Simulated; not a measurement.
Tunnelling through a barrier is set by its complex band structure: the current falls as exp(−2κd) with the smallest κ.

Data:

```xyz
3
Lattice="7.8937 0.0000 0.0000 3.9468 7.3414 -0.0579 3.9468 -0.6902 2.1717" Properties=species:S:1:pos:R:3 pbc="T T T"
Pb     0.0000     0.0000     0.0000
I     10.5249     4.8499     1.5413
I      5.2624     1.8013     0.5725
```

Space group of this cell: P-3m1, CdI2 type. The cell was relaxed by PBE-D3(BJ); by r2SCAN its mean pressure is 0.7 GPa.

Transport runs along the normal of the first two printed cell vectors, the (111) plane of the conventional cell.

The gap is the functional's own, uncorrected, and κ follows it; spin-orbit coupling is left out. Mid-gap values are interpolated between the computed energies.

Q: State the band gap and the smallest decay constant κ at mid-gap according to r2SCAN run with an electronic-structure code.

A: Gap 2.58 eV on a 14×14×14 mesh; κ = 0.210 1/Å, at (0.000, 0.500) of the in-plane reciprocal vectors. At the zone centre, at the nearest computed energy, the slowest state has κ = 0.26 1/Å.
